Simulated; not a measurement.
We consider antifluorite K₂O, described by r²SCAN (PAW).

Run with plane-wave cutoff 560 eV, 10×10×10 k mesh, Fermi–Dirac smearing 0.01 eV, scalar-relativistic PAW data made under PBE.

Cell (relaxed at this level):

```xyz
3
Lattice="0.0000 3.1820 3.1820 3.1820 0.0000 3.1820 3.1820 3.1820 0.0000" Properties=species:S:1:pos:R:3 pbc="T T T"
K      1.5910     1.5910     1.5910
K      4.7731     4.7731     4.7731
O      0.0000     0.0000     0.0000
```

Problem. Estimate the bulk modulus, band gap, smallest direct gap on the k points sampled and pressure derivative B′ of the bulk modulus that the calculation returns.

Solution. 
* **bulk modulus**: 32.4 GPa
* **band gap**: 2.25 eV (indirect)
* **smallest direct gap on the k points sampled**: 2.77 eV
* **pressure derivative B′ of the bulk modulus**: 4.5

It cost very roughly 70 core-seconds of CPU time.
